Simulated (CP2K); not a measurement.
Worked example: self-consistent single point of AgCO₃ (R-3c, 10 atoms in the cell) in CP2K.

Computed with CP2K with LDA (Pade form), GPW, DZVP-MOLOPT-SR-GTH basis, GTH-PADE potentials (GTH_POTENTIALS).

```
AgCO3
1.0
    6.03125     0.00000     0.00000
    3.98637     4.52602     0.00000
    3.98637     1.80106     4.15223
Ag C O
2 2 6
Direct
  0.50000   0.50000   0.50000
  0.00000   0.00000   0.00000
  0.75000   0.75000   0.75000
  0.25000   0.25000   0.25000
  0.75000   0.49083   0.00918
  0.25000   0.50918   0.99082
  0.00918   0.75000   0.49083
  0.99082   0.25000   0.50918
  0.49083   0.00918   0.75000
  0.50918   0.99082   0.25000
```

Reference input (self-consistent single point, DFT LDA (Pade form), GPW, DZVP-MOLOPT-SR-GTH basis, GTH-PADE potentials (GTH_POTENTIALS)): CUTOFF = 500 Ry; REL_CUTOFF = 40 Ry; SMEAR/METHOD = FERMI_DIRAC; ELECTRONIC_TEMPERATURE = 1160.45 K; KPOINTS/SCHEME = MONKHORST-PACK 4 4 4; GAMMA_CENTERED = T; XC_FUNCTIONAL = PADE; Ag/BASIS_SET = DZVP-MOLOPT-SR-GTH-q11; Ag/POTENTIAL = GTH-PADE-q11; C/BASIS_SET = DZVP-MOLOPT-SR-GTH-q4; C/POTENTIAL = GTH-PADE-q4; O/BASIS_SET = DZVP-MOLOPT-SR-GTH-q6. This run's input differs from it in these lines:

```diff
@@ -16,3 +16,3 @@
     &MGRID
-      CUTOFF 500
+      CUTOFF 250
       REL_CUTOFF 40
```

Log, with long lists cut:

```
 SCF WAVEFUNCTION OPTIMIZATION

  Step     Update method      Time    Convergence         Total energy    Change
     1 NoMix/Diag. 0.30E+00      -     1.06667047      -181.5301452656 -1.82E+02
     2 Broy./Diag. 0.30E+00      -     0.13516275      -177.0328663178  4.50E+00
     3 Broy./Diag. 0.30E+00      -     0.17358759      -180.4842127296 -3.45E+00
     4 Broy./Diag. 0.30E+00      -     0.03261932      -182.1395892267 -1.66E+00
     5 Broy./Diag. 0.30E+00      -     0.03076529      -181.1676158572  9.72E-01
     6 Broy./Diag. 0.30E+00      -     0.00639044      -181.3322241117 -1.65E-01
   [... 10 lines left out ...]
    17 Broy./Diag. 0.30E+00      -     0.00000025      -181.3966647884 -2.09E-06
    18 Broy./Diag. 0.30E+00      -     0.00000014      -181.3966650313 -2.43E-07
    19 Broy./Diag. 0.30E+00      -     0.00000014      -181.3966682587 -3.23E-06
    20 Broy./Diag. 0.30E+00      -     0.00000002      -181.3966709300 -2.67E-06
  *** SCF run converged in    20 steps ***

  Overlap energy of the core charge distribution:               0.00000076965930
  Self energy of the core charge distribution:               -391.71621348180099
  Core Hamiltonian energy:                                    118.95758861247332
  Hartree energy:                                             126.77351437854337
  Exchange-correlation energy:                                -35.40532006939979
  Electronic entropic energy:                                  -0.00624113962623
  Fermi energy:                                                 0.12559161561595

  Total energy:                                              -181.39667093000372
  Total energy (extrapolated to T->0):                       -181.39355036019060

                     Mulliken Population Analysis

   [... lines left out ...]

 STRESS| Analytical stress tensor [bar]
 STRESS|                        x                   y                   z
 STRESS|      x       -3.68445946121E+04   4.78774936164E+03   3.14208913217E+03
 STRESS|      y        4.78774936164E+03  -4.52788988771E+04   1.41980078956E+03
 STRESS|      z        3.14208913217E+03   1.41980078956E+03  -4.65098586492E+04
 STRESS| 1/3 Trace                                            -4.28777840461E+04
```

The run converged in 20 iterations. Against the reference run the free energy is nearly the same (within 1 meV/atom), the pressure hardly changes (-4.30 to -4.29 GPa) and the largest force goes from 0.058 to 0.048 eV/Å.

The starting cell comes from a database of computed structures (which also holds hypothetical and non-ambient phases and stackings), without a prior relaxation at this level. Values carry the incompleteness of an atom-centred basis. The run is without spin polarisation, although Ag(II) is a d⁹ ion that can carry a moment; no magnetic state was tried. It gives no clean gap (levels at the Fermi energy touch, overlap or are partly filled at this smearing), which alone does not show that the compound is a metal.

Cost on one core of a shared machine: roughly 3 min.
